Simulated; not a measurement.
Start of a relaxation of beta tin (0 0 1) on zinc-blende AlAs (0 0 1) (film strained to the substrate, started from cuts of the bulks and a machine-learned relaxation; slabs Al10As12 and Sn12, which can lie off the formulas), prepared with a machine-learned potential:

```
CELL_PARAMETERS angstrom
      5.72861     0.00000    -0.00654
      0.00000     5.72861     0.02788
      0.92113     0.61495    27.48749
ATOMIC_POSITIONS crystal
  Al 0.95198 0.98157 0.19171
  Al 0.45902 0.48343 0.19172
  Al 0.43914 0.99979 0.08856
  Al 0.97944 0.47831 0.08678
  Al 0.92383 0.95181 0.40219
  Al 0.41246 0.44631 0.39997
  Al 0.43995 0.97028 0.29655
  Al 0.94014 0.46631 0.29667
  Al 0.41329 0.93711 0.50414
  Al 0.88021 0.42768 0.50501
  As 0.70519 0.23115 0.13968
  As 0.20300 0.72869 0.14048
  As 0.21830 0.24126 0.02816
  As 0.71080 0.74198 0.03784
  As 0.68392 0.20878 0.34916
  As 0.18011 0.71335 0.34830
  As 0.19795 0.22500 0.24377
  As 0.69671 0.72367 0.24471
  As 0.67387 0.13773 0.56035
  As 0.12906 0.68463 0.55465
  As 0.16251 0.19672 0.45402
  As 0.65957 0.68900 0.45066
  Sn 0.33698 0.35734 0.60825
  Sn 0.68083 0.25204 0.71473
  Sn 0.66711 0.74591 0.67632
  Sn 0.16818 0.82513 0.65368
  Sn 0.17291 0.23429 0.74845
  Sn 0.66933 0.22067 0.84830
  Sn 0.66584 0.72665 0.80945
  Sn 0.16925 0.72878 0.78478
  Sn 0.16562 0.22144 0.88050
  Sn 0.72241 0.23318 0.00147
  Sn 0.66678 0.73290 0.93866
  Sn 0.17186 0.71586 0.91511
```

Method: PBE (plane waves to 420 eV, PAW). No spin–orbit coupling; the runs are not spin-polarised. Its k-point mesh 6×6×1, Fermi–Dirac width 0.05 eV.

Held fixed: cell quantities a, b, gamma; free forces relaxed under 0.04 eV/Å.

Problem. What does it relax into, and how much energy is released?

Solution. The energy falls by 2.837 eV, and the end has space group P1.

```
CELL_PARAMETERS angstrom
      5.72777     0.00170    -0.09832
      0.00143     5.72573     0.18387
      0.48102     1.36232    27.70030
ATOMIC_POSITIONS crystal
  Al 0.91338 0.01958 0.19316
  Al 0.41939 0.51274 0.19337
  Al 0.40867 0.05031 0.09008
  Al 0.92360 0.56350 0.08922
  Al 0.91912 0.93777 0.40038
  Al 0.41328 0.43091 0.40060
  Al 0.41616 0.97359 0.29696
  Al 0.91623 0.47692 0.29679
  Al 0.42335 0.88672 0.50455
  Al 0.90842 0.40018 0.50364
  As 0.66653 0.28814 0.13970
  As 0.16590 0.78461 0.14321
  As 0.16703 0.32484 0.03793
  As 0.67066 0.83482 0.03856
  As 0.66630 0.20527 0.34850
  As 0.16622 0.70423 0.34886
  As 0.16635 0.24523 0.24525
  As 0.66630 0.74627 0.24491
  As 0.66654 0.12575 0.55581
  As 0.16998 0.61587 0.55518
  As 0.16644 0.16226 0.45406
  As 0.66573 0.66584 0.45053
  Sn 0.36321 0.29039 0.62103
  Sn 0.79124 0.19799 0.71889
  Sn 0.58912 0.69930 0.68073
  Sn 0.97956 0.90372 0.61694
  Sn 0.28697 0.28111 0.76109
  Sn 0.78699 0.16946 0.83282
  Sn 0.81481 0.67510 0.78226
  Sn 0.31538 0.77567 0.81162
  Sn 0.29099 0.25280 0.87507
  Sn 0.86332 0.16097 0.97272
  Sn 0.48135 0.54603 0.97690
  Sn 0.08901 0.75085 0.91343
```
